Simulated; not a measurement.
```yaml
crystal:
  lattice:
    - [4.60327, 0.00000, 0.00000]
    - [0.00000, 4.60327, 0.00000]
    - [0.00000, 0.00000, 63.43280]
  atoms:
    - { symbol: Mg, position: [0.00000, 0.00000, 0.99557] }
    - { symbol: Te, position: [0.50000, 0.00000, 0.02107] }
    - { symbol: Mg, position: [0.50000, 0.50000, 0.04660] }
    - { symbol: Te, position: [0.00000, 0.50000, 0.07230] }
    - { symbol: Mg, position: [0.00000, 0.00000, 0.09791] }
    - { symbol: Te, position: [0.50000, 0.00000, 0.12360] }
    - { symbol: Mg, position: [0.50000, 0.50000, 0.14922] }
    - { symbol: Te, position: [0.00000, 0.50000, 0.17490] }
    - { symbol: Mg, position: [0.00000, 0.00000, 0.20052] }
    - { symbol: Te, position: [0.50000, 0.00000, 0.22620] }
    - { symbol: Mg, position: [0.50000, 0.50000, 0.25182] }
    - { symbol: Te, position: [0.00000, 0.50000, 0.27750] }
    - { symbol: Mg, position: [0.00000, 0.00000, 0.30311] }
    - { symbol: Te, position: [0.50000, 0.00000, 0.32879] }
    - { symbol: Mg, position: [0.50000, 0.50000, 0.35440] }
    - { symbol: Te, position: [0.00000, 0.50000, 0.38008] }
    - { symbol: Mg, position: [0.00000, 0.00000, 0.40569] }
    - { symbol: Te, position: [0.50000, 0.00000, 0.43136] }
    - { symbol: Mg, position: [0.50000, 0.50000, 0.45697] }
    - { symbol: Te, position: [0.00000, 0.50000, 0.48264] }
    - { symbol: Mg, position: [0.00000, 0.00000, 0.50825] }
    - { symbol: Te, position: [0.50000, 0.00000, 0.53393] }
    - { symbol: Mg, position: [0.50000, 0.50000, 0.55953] }
    - { symbol: Te, position: [0.00000, 0.50000, 0.58521] }
    - { symbol: Mg, position: [0.00000, 0.00000, 0.61082] }
    - { symbol: Te, position: [0.50000, 0.00000, 0.63649] }
    - { symbol: Mg, position: [0.50000, 0.50000, 0.66211] }
    - { symbol: Te, position: [0.00000, 0.50000, 0.68779] }
    - { symbol: Mg, position: [0.00000, 0.00000, 0.71344] }
    - { symbol: Te, position: [0.50000, 0.00000, 0.73886] }
    - { symbol: Hg, position: [0.50000, 0.50000, 0.76559] }
    - { symbol: Se, position: [0.00000, 0.50000, 0.78912] }
    - { symbol: Hg, position: [0.00000, 0.00000, 0.81241] }
    - { symbol: Se, position: [0.50000, 0.00000, 0.83564] }
    - { symbol: Hg, position: [0.50000, 0.50000, 0.85885] }
    - { symbol: Se, position: [0.00000, 0.50000, 0.88209] }
    - { symbol: Hg, position: [0.00000, 0.00000, 0.90528] }
    - { symbol: Se, position: [0.50000, 0.00000, 0.92852] }
    - { symbol: Hg, position: [0.50000, 0.50000, 0.95173] }
    - { symbol: Se, position: [0.00000, 0.50000, 0.97514] }
```

Calculation: PBE (plane waves to 420 eV, PAW). Scalar-relativistic, without spin–orbit coupling; with elements this heavy it can move edges by tenths of an eV. Its k-point mesh 7×7×1, Fermi–Dirac width 0.01 eV.

Question: This cell holds two materials in layers. Name them, and give its gap.

Answer: A (001) superlattice of 15 double layers of MgTe and 5 of HgSe (both in the zinc blende type), in-plane lattice that of MgTe; the cell holds Mg15Te15Hg5Se5; its two interfaces are unlike, and offsets are their mean (MgTe held in this type, which need not be the stable form).
- strain of bulk HgSe held on this lattice, in plane and along the normal: +3.99 %, then -5.94 %
- PBE gap of the superlattice over the mesh and listed points off it: 0.28 eV
